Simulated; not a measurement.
For HgF (I4/mmm, No. 139; structure not from a measured cell), LDA (PAW) gives:

```
Item                   Result
-------------------  --------
lattice parameter a   3.536 Å
lattice parameter c  10.886 Å
```

Task: What does HSE06 (plane waves, PAW) give for the same quantities?

Result: 
- lattice constant a: 3.836 Å (increases by 8.5 %)
- lattice parameter c: 10.864 Å (falls by 0.2 %)

Changes are worked out from the printed values.

Unless a cell is named, each level is at its own relaxed cell (LDA 17.02, HSE06 19.98 Å³/atom).

Levels without +SOC leave out spin–orbit coupling, which shifts energies and cells of such heavy elements.

Caveats: the relaxation could not lower the start's symmetry, so the cell can be a saddle point above a distorted one (LDA, HSE06). The program's density-functional and Hartree–Fock values are scalar-relativistic unless marked +SOC, with PAW data made under PBE.
